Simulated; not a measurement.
Rock-salt VN (cubic form, which distorts at low temperature), treated with r²SCAN (plane waves, PAW).

Run with plane-wave cutoff 600 eV, 16×16×16 k mesh, Fermi–Dirac smearing 0.1 eV, finite displacements, no spin polarisation, scalar-relativistic PAW data made under PBE.

Cell (relaxed at this level):

```cif
data_N4V4
_chemical_formula_sum 'V4 N4'
_space_group_name_H-M_alt 'Fm-3m'
_space_group_IT_number 225
_space_group_name_Hall '-F 4 2 3'
_cell_length_a 4.09985
_cell_length_b 4.09985
_cell_length_c 4.09985
_cell_angle_alpha 90.000
_cell_angle_beta 90.000
_cell_angle_gamma 90.000
loop_
_atom_site_label
_atom_site_type_symbol
_atom_site_symmetry_multiplicity
_atom_site_Wyckoff_symbol
_atom_site_fract_x
_atom_site_fract_y
_atom_site_fract_z
_atom_site_occupancy
V1 V 4 a 0.00000 0.00000 0.00000 1
N1 N 4 b 0.50000 0.50000 0.50000 1
```
(The calculation used a cell of 2 atoms; values per cell refer to that cell.)

Problem. Estimate the TO(Γ) frequency that the calculation returns.

Solution. 
- TO(Γ) frequency: 382 cm⁻¹

Note: symmetry holds this phase in the static calculation, where it need not be a minimum; the run finds an imaginary mode (247i cm⁻¹), so the cell is a saddle point at this level.

Computing time: very roughly 9 core-minutes.
